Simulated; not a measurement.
La on the 1x1 (111) surface of fcc Al, one in a 3x3 cell, energies for each (63.7 Å²). Energies are against an atom of fcc La, without zero-point or thermal terms; each row is named by its start.

Level of theory: PBE (plane waves to 420 eV, PAW).

Question: Which site binds most strongly?
A) hollow Al-Al-Al over Al at depth 2.3 Å
B) hollow Al-Al-Al over Al at depth 4.6 Å
C) top Al

Answer: C, top Al. Adsorption energies: top Al 0.04 eV; hollow Al-Al-Al over Al at depth 2.3 Å 0.24 eV; hollow Al-Al-Al over Al at depth 4.6 Å 0.34 eV. The order holds for the relaxed structures, not for the unrelaxed starts, where La's height was only a guess: from the top start the atoms move by up to 1.2 Å and the energy falls by 2.0 eV, against 0.6 to 0.7 Å and 0.8 eV from the hollows.
